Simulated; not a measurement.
Defect migration in beta Ga2O3: Ga vacancy, charge state -3. Method: HSE06, atoms relaxed with HSE06 at the PBE lattice, PAW (plane waves to 420 eV).

Cell of 120 host sites held at the relaxed PBE lattice; the Γ point alone; Fermi-Dirac width 0.01 eV, spin-restricted; finite-size errors left in. No zero-point or tunnelling terms. The charge state is imposed; whether it is stable for some Fermi level was not computed. Forms of the defect that were not tried may lie lower. The start lies 0.53 eV above the lowest site run (HSE06).

Image 5 of the converged band (one Ga atom jumps into the vacancy from a nearby Ga site), 0.62 eV above the start, with the true forces in eV/Å:

```xyz
119
Lattice="12.455 0.000 0.000 0.000 9.250 0.000 -2.783 0.000 11.420" Properties=species:S:1:pos:R:3:forces:R:3 pbc="T T T"
Ga    -1.393    -0.002    10.283    0.0111    0.0142   -0.0091
Ga     0.155     0.478     4.632   -0.7845   -1.3721   -0.3343
Ga    -1.405     3.076    10.252   -0.0063   -0.0086   -0.0113
Ga    -0.116     6.206     4.449    0.0800    0.0611    0.0348
Ga    -1.368     6.162    10.235   -0.0134    0.0023    0.0040
Ga     4.887     1.536     1.210   -0.0138   -0.0013   -0.0054
Ga     3.388     1.545     6.908    0.0370    0.0088   -0.0166
Ga     4.848     4.642     1.168    0.0033    0.0080    0.0075
Ga     3.437     4.621     6.882   -0.0149    0.0076    0.0268
Ga     4.840     7.708     1.168    0.0008    0.0106    0.0041
Ga     3.448     7.711     6.865   -0.0013    0.0034    0.0136
Ga     1.552     1.591     1.850    0.0132    0.0428    0.0097
Ga     0.112     1.574     7.597    0.0542    0.0455   -0.1422
Ga     1.534     4.571     1.845    0.0326    0.0047   -0.0190
Ga     0.185     4.543     7.227   -0.0036    0.0535    0.0413
Ga     1.522     7.674     1.806    0.0217    0.0256    0.0060
Ga     0.145     7.694     7.445   -0.0269   -0.0230    0.1441
Ga     3.327     0.015     3.891    0.0327    0.0340    0.0510
Ga     1.909     0.007     9.633    0.0049    0.0054   -0.0159
Ga     3.227     3.077     3.935   -0.0552   -0.0260    0.0973
Ga     1.880     3.066     9.643   -0.0171    0.0036   -0.0023
Ga     3.304     6.165     3.886    0.0197    0.0072   -0.0152
Ga     1.874     6.156     9.568    0.0376    0.0010    0.0052
O      1.818    -0.011     0.663   -0.0152    0.0158   -0.0056
O      0.476     0.058     6.401   -0.0561   -0.1304   -0.0400
O      1.870     3.077     0.578    0.0068   -0.0002   -0.0215
O      0.529     2.951     6.459    0.0366    0.1655    0.0852
O      1.826     6.146     0.618   -0.0054    0.0039   -0.0012
O      0.434     6.177     6.273   -0.0109    0.0466    0.0231
O      2.968     1.525     5.114    0.2923   -0.0021   -0.0297
O      1.669     1.526    10.846    0.0074   -0.0047   -0.0197
O      3.054     4.643     5.081    0.0048    0.0178    0.0177
O      1.648     4.632    10.785   -0.0025    0.0076    0.0143
O      3.056     7.711     5.064   -0.0041    0.0100    0.0107
O      1.648     7.705    10.785   -0.0003    0.0046    0.0025
O      1.431     0.107     3.291   -0.0446   -0.1600   -0.0551
O     -0.008     0.019     9.003    0.0043   -0.0175   -0.0386
O      1.546     3.085     3.081    0.0349    0.0471   -0.0590
O      0.005     3.013     9.059    0.0119   -0.0162    0.0333
O      1.387     6.208     3.224   -0.0010    0.0323    0.0090
O     -0.002     6.233     8.954   -0.0090    0.0228    0.0018
O      3.551     1.485     2.493   -0.0523   -0.0492   -0.0301
O      2.117     1.511     8.285    0.0004   -0.0234   -0.0357
O      3.508     4.717     2.455    0.0083    0.0579   -0.0023
O      2.047     4.649     8.156    0.0368    0.0536    0.0589
O      3.458     7.721     2.452    0.0090    0.0133    0.0024
O      2.055     7.710     8.142    0.0260   -0.0034    0.0286
O      5.845    -0.023     1.485    0.0035    0.0099   -0.0038
O      4.413     0.009     7.189    0.0168   -0.0108    0.0271
O      5.834     3.103     1.482   -0.0047   -0.0011    0.0002
O      4.410     3.074     7.193    0.0127    0.0203    0.0297
O      5.835     6.180     1.460    0.0164    0.0112    0.0029
O      4.422     6.167     7.191    0.0073    0.0036    0.0046
O     -1.099     1.579     4.132   -0.1134    0.0124    0.0080
O     -2.391     1.527     9.949   -0.0081   -0.0045   -0.0018
O     -1.111     4.760     4.180   -0.0138    0.1467   -0.0356
O     -2.371     4.629     9.920   -0.0046    0.0012   -0.0082
O     -0.990     7.823     4.258    0.2114    0.2808    0.0954
O     -2.373     7.706     9.952   -0.0058    0.0064    0.0060
Ga     6.245     1.548     4.536   -0.0148    0.0134    0.0039
Ga     4.817     1.538    10.243    0.0010    0.0047    0.0048
Ga     6.226     4.616     4.525   -0.0089    0.0050   -0.0046
Ga     4.820     4.626    10.240    0.0014   -0.0001    0.0029
Ga     6.262     7.707     4.533    0.0180   -0.0018   -0.0003
Ga     4.826     7.693    10.239    0.0059    0.0049   -0.0011
Ga    11.071    -0.002     1.223   -0.0082   -0.0024   -0.0425
Ga     9.647    -0.012     6.868   -0.0273   -0.0010    0.0291
Ga    11.078     3.075     1.252    0.0058    0.0043    0.0053
Ga     9.684     3.074     6.847    0.0141    0.0069    0.0040
Ga    11.048     6.153     1.189    0.0171   -0.0018   -0.0124
Ga     9.671     6.157     6.866   -0.0187    0.0113    0.0033
Ga     7.779    -0.013     1.805   -0.0106   -0.0082   -0.0079
Ga     6.358    -0.002     7.513   -0.0111    0.0012    0.0080
Ga     7.777     3.087     1.805   -0.0036    0.0131   -0.0107
Ga     6.368     3.080     7.511   -0.0006    0.0109    0.0079
Ga     7.773     6.175     1.804   -0.0030    0.0206    0.0113
Ga     6.369     6.162     7.510   -0.0089    0.0038    0.0027
Ga     9.563     1.550     3.950   -0.0982    0.0292    0.0028
Ga     8.136     1.539     9.662    0.0001    0.0092   -0.0096
Ga     9.558     4.626     3.959   -0.0082    0.0239   -0.0086
Ga     8.148     4.610     9.636   -0.0009   -0.0031    0.0033
Ga     9.590     7.731     3.946    0.0550    0.0478   -0.0347
Ga     8.144     7.707     9.634   -0.0049   -0.0005   -0.0033
O      8.019     1.539     0.615    0.0141    0.0030    0.0067
O      6.644     1.540     6.352    0.0059    0.0034    0.0037
O      8.032     4.630     0.610    0.0121    0.0195    0.0061
O      6.622     4.620     6.342    0.0238    0.0098   -0.0010
O      8.038     7.703     0.603    0.0116    0.0017   -0.0063
O      6.626     7.708     6.351    0.0224   -0.0006    0.0054
O      9.109    -0.006     5.108    0.0104   -0.0136    0.0038
O      7.847    -0.013    10.817   -0.0100    0.0013   -0.0065
O      9.102     3.087     5.104   -0.0013    0.0441    0.0075
O      7.856     3.082    10.823    0.0031    0.0011    0.0096
O      9.100     6.207     5.115    0.0874    0.0874   -0.0403
O      7.844     6.162    10.791    0.0045    0.0010    0.0043
O      7.607     1.542     3.237    0.0098    0.0066    0.0196
O      6.220     1.538     8.969   -0.0006    0.0045    0.0038
O      7.610     4.628     3.241    0.0164    0.0294    0.0046
O      6.216     4.620     8.960    0.0054   -0.0006    0.0033
O      7.611     7.713     3.232    0.0031    0.0043   -0.0099
O      6.216     7.697     8.959    0.0044    0.0000    0.0019
O      9.639    -0.019     2.429    0.0094   -0.0462    0.0015
O      8.265    -0.023     8.185   -0.0065    0.0053    0.0086
O      9.631     3.082     2.434   -0.0003    0.0369    0.0011
O      8.280     3.090     8.177    0.0099   -0.0056    0.0011
O      9.635     6.205     2.414    0.0420    0.0849    0.0383
O      8.283     6.161     8.172   -0.0099    0.0027    0.0012
O     12.066     1.533     1.412   -0.0038   -0.0093    0.0323
O     10.599     1.521     7.223    0.0136   -0.0054   -0.0311
O     12.053     4.626     1.423    0.0040   -0.0005   -0.0050
O     10.656     4.618     7.172   -0.0274    0.0317   -0.0013
O     12.045     7.694     1.461   -0.0080    0.0021    0.0363
O     10.646     7.706     7.185   -0.0246    0.0045    0.0050
O      5.271    -0.001     4.262    0.0342   -0.0093   -0.0173
O      3.865    -0.014     9.937    0.0068    0.0028    0.0071
O      5.232     3.074     4.255    0.0108    0.0183   -0.0274
O      3.851     3.085     9.937   -0.0031    0.0021    0.0114
O      5.271     6.174     4.234    0.0141    0.0112    0.0069
O      3.843     6.162     9.914    0.0179    0.0033    0.0134
```
